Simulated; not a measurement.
For Rb (model structure, from the diamond type, Fd-3m, No. 227), PBEsol (plane waves, PAW) gives:

equilibrium lattice constant a: 10.155 Å
bulk modulus: 1.1 GPa
cohesive energy: 0.56 eV/atom

Task: What does r²SCAN (PAW) give for the same quantities?

Result: 
- lattice constant a: 10.401 Å (increases by 2.4 %)
- bulk modulus: 0.7 GPa (drops by 36 %)
- cohesive energy: 0.44 eV/atom (shrinks by 0.12 eV/atom)

Changes are worked out from the printed values.

Unless a cell is named, each level is at its own relaxed cell (PBEsol 130.91, r²SCAN 140.65 Å³/atom).

Caveats: the bulk modulus is −V dP/dV from two relaxed cells at ±2 % in volume (PBEsol, r²SCAN). The program's density-functional and Hartree–Fock values are scalar-relativistic unless marked +SOC, with PAW data made under PBE.

A model structure was made by putting elements into a prototype or built by hand; it is no filed structure, need not be a known phase, and can be a saddle point held by its symmetry.
